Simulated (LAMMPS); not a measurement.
MD from the crystal across the composition of Al (fcc) with a share x of Al sites Co; each row has its own temperature.

All values are model results, not measurements: classical MD, pair style eam/alloy, file CoAl.eam.alloy; code LAMMPS.

```
x                       volume                                                state                  enthalpy  self-diffusion coefficient of Al (not corrected for cell size)  T (K)
----  ------------------------  ---------------------------------------------------  ------------------------  --------------------------------------------------------------  -----
0.1     17.670 ± 0.002 Å³/atom                                               liquid  -3.3342 ± 0.0002 eV/atom                                     (2.54 ± 0.01) × 10^-5 cm²/s    710
0.25    15.866 ± 0.002 Å³/atom                                               liquid  -3.6217 ± 0.0001 eV/atom                                     (1.14 ± 0.07) × 10^-5 cm²/s    800
0.5       13.22 ± 0.02 Å³/atom  slow or partial motion within 30 ps, no clear phase    -4.001 ± 0.004 eV/atom                                                               -    940
0.75  11.8979 ± 0.0004 Å³/atom                  crystal; no diffusion seen in 30 ps  -4.1619 ± 0.0002 eV/atom                                                               -   1090
0.9   11.6597 ± 0.0005 Å³/atom                  crystal; no diffusion seen in 30 ps  -4.1178 ± 0.0002 eV/atom                                                               -   1180
```

Caution (rows 0.1; 0.25; 0.75; 0.9): a run this short can hold a crystal over, or a liquid under, the potential's own melting point, which these runs don't give. Real Al–Co alloys are solid in equilibrium at the temperatures of rows 0.1 and 0.25: the liquid there is the model's result from an imposed random fcc crystal, with a potential made for the B2 compound CoAl.

Caution (row 0.5): enthalpy drifts during the constant-pressure average: a transition or slow ageing; fluctuation values are void.

Caution (row 0.5): the box, cubic for the fcc start, ended at about 41.6 × 39.8 × 32.0 Å, so the values are not those of an fcc crystal.

Caution (rows 0.75; 0.9): the random arrangement on this lattice is imposed, and need not be a phase that exists in equilibrium.

States go by the mean squared displacement: a species diffuses where it passes 1.5 Å², still rises and gives D over 1e-6 cm²/s; a crystal has left its structure where atoms lie 0.35 Å off their sites on average or a cubic box changes its shape by 3 %, or the axial ratios of another lie 8 % off the starting cell's, which the potential's own relaxation can also do.

Errors of D are the spread over four groups of atoms in one short run; a floor of about 5 %, a picked value, is safer.

Uncertainties are statistical and leave out the potential's own error.
